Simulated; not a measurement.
CsSnI3, pressure series

Base system: CsSnI₃ in the cubic perovskite structure (space group Pm-3m, No. 221; a = 6.271 Å).

Cell and atoms are relaxed at each pressure. The base is still under about 0.11 GPa of residual pressure, so its lattice parameter is slightly smaller than at zero pressure.

Method: PBE (PAW; 420 eV plane waves; no spin-orbit coupling), earlier PAW set.

Notes on the quantities. enthalpy: H = E + PV relative to the base's energy.

```csv
change,lattice parameter a,enthalpy
base,6.271 Å,–
pressure −2 GPa,[?],-0.68 eV/atom
pressure −1 GPa,6.451 Å,-0.32 eV/atom
pressure 0.3 GPa,6.246 Å,+0.09 eV/atom
pressure 0.7 GPa,[?],+0.21 eV/atom
pressure 1.5 GPa,6.118 Å,+0.45 eV/atom
pressure 3 GPa,5.996 Å,+0.86 eV/atom
pressure 5 GPa,5.873 Å,+1.38 eV/atom
pressure 7.5 GPa,[?],+1.99 eV/atom
pressure 10 GPa,5.660 Å,+2.57 eV/atom
```

Question: Some entries are withheld; estimate them.

Answer: 
- pressure −2 GPa, lattice parameter a: 6.745 Å
- pressure 0.7 GPa, lattice parameter a: 6.199 Å
- pressure 7.5 GPa, lattice parameter a: 5.755 Å

A case with no gap was solved on a k-mesh chosen for an insulator, which is coarse for it. Load acts through the strain it causes; cell and atoms are relaxed under it. Stability against distortions was not tested. No other phases were tried under pressure. All final runs are without spin polarisation. Many cubic perovskites are stable only at high temperature; tilts and polar distortions were not tested.
